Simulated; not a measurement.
Start from PbTiO₃ in the cubic perovskite structure (space group Pm-3m, No. 221; a = 3.936 Å). Axes: x, y, z lie along the cube axes.

Structures relaxed with DFT with r2SCAN, PAW potentials and a 500 eV plane-wave cutoff, no spin-orbit coupling, earlier PAW set.

Base:

Simulated powder pattern, Co Kα, λ = 1.79026 Å (kinematic, ideal powder, no thermal factors, no anomalous dispersion; the 8 strongest lines at most, above 2 %, up to 2θ = 90°):

| 2θ (°) | I/Imax (%) | hkl |
|---|---|---|
| 26.29 | 41 | (100) |
| 37.53 | 100 | (110) |
| 46.40 | 29 | (111) |
| 54.12 | 29 | (200) |
| 61.14 | 20 | (210) |
| 67.72 | 39 | (211) |
| 80.08 | 18 | (220) |
| 86.05 | 11 | (221) |

Perturbation: tensile biaxial strain of 1.24 % in the plane normal to [001], as in epitaxy on a mismatched substrate; the out-of-plane cell vector and the atoms relax.

After the change:

Simulated powder pattern, Co Kα, λ = 1.79026 Å (kinematic, ideal powder, no thermal factors, no anomalous dispersion; the 8 strongest lines at most, above 2 %, up to 2θ = 90°):

```
2θ (°)  d (Å)  I/Imax (%)    hkl
------  -----  ----------  -----
25.97   3.984          42  (100)
26.55   3.898          20  (001)
37.05   2.817          52  (110)
37.48   2.786         100  (101)
46.16   2.283          44  (111)
53.40   1.992          30  (200)
67.06   1.621          40  (211)
67.90   1.603          19  (112)
```

The indices refer to the base's conventional cell; one index is shown for lines that coincide. The space group is now P4/mmm (No. 123).

Stability against distortions was not tested. The final runs are not spin-polarised. Many cubic perovskites are stable only at high temperature; tilts and polar distortions were not tested. This is not the structure that PbTiO3 has at room temperature and ambient pressure.
